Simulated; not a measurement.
Data:

Host crystal: beta Si3N4, with a band gap (PBE, scalar-relativistic without spin-orbit coupling).

End structure of OH on the 1x1 (0001) surface of beta Si3N4 (cut with top plane 4 N + 3 Si), one in a 1x1 cell, started at the site 'top Si':

```xyz
44
Lattice="7.6637 0.0000 0.0000 -3.8319 6.6370 0.0000 0.0000 0.0000 26.5000" Properties=species:S:1:pos:R:3 pbc="T T T"
N     -2.4096     4.6870     9.5380
N      0.9776     2.2067     9.5380
N      1.4320     6.3803     9.5380
N      3.8319     2.2123     9.3340
Si     2.3494     1.4067     9.8190
Si     3.8754     3.8990     9.8190
Si     5.2708     1.3313     9.8190
N      0.0000     4.4246    10.9932
N      2.4867     0.2481    11.0711
N      2.8034     4.3594    11.0711
N      6.2055     2.0295    11.0711
Si    -1.5884     5.1376    10.9494
Si     0.1768     2.6926    10.9494
Si     1.4116     5.4438    10.9494
N     -2.4235     4.7034    12.4842
N      0.9703     2.1864    12.4842
N      1.4532     6.3841    12.4842
N      3.8319     2.2123    12.5000
Si     2.4047     1.1944    12.5638
Si     3.6639     3.9572    12.5638
Si     5.4269     1.4853    12.5638
N     -0.0132     4.4133    13.9920
N      2.3897     0.2506    13.9978
N      2.8430     4.4394    14.0037
N      6.2511     1.9343    14.0099
Si    -1.6152     5.1512    13.9846
Si     0.1653     2.6745    13.9378
Si     1.4077     5.4331    13.9279
N     -2.4055     4.6574    15.4701
N      1.0290     2.2619    15.4273
N      1.3213     6.3829    15.4147
N      3.8404     2.2086    15.5098
Si     2.4332     1.1791    15.5176
Si     3.6531     3.9522    15.5314
Si     5.4328     1.4851    15.5429
N     -0.0268     4.4201    17.1532
N      2.3755     0.2333    16.9012
N      2.7962     4.4137    16.9201
N      6.2810     1.8834    16.9358
Si    -1.6618     5.1970    17.0127
Si    -0.0398     2.7522    16.6942
Si     1.4087     5.2047    16.6552
O     -2.4917     4.6676    18.3002
H     -3.4579     4.5400    18.1299
```

Slab: 44 atoms, 7.8 Å thick at the start under the adsorbate (thin: gaps and levels are the slab's own); k 3x3x1, smearing 0.01 eV, dipole-corrected; single point; no symmetry held, on the structure that PBE left; spin-polarised, ending with about 1.0 μB a cell, a value that depends on the mesh; orders that need a larger cell were not tried, no spin-orbit, no U, no dispersion correction. Its gap by band count is narrow, 0.08 eV on this mesh, and the smearing reaches across it. The program's check for a lower electronic state was not made. At the end it is bonded to Si. In PBE it is, or lies within 0.03 eV of, the lowest of the starts that converged; the order may differ at this level.

A negative adsorption energy means that the adsorbate is more stable on the surface than in its reference.

Question: Predict the change of the step from the bottom to the top vacuum level, against the clean slab from r2SCAN, at the PBE geometry and the start's symmetry run with an electronic-structure code.

Answer: 0.53 eV

Question: Give the adsorption energy against H2O(g) − ½ H2(g) at the same level at the level r2SCAN, at the PBE geometry and the start's symmetry.

Answer: -1.37 eV
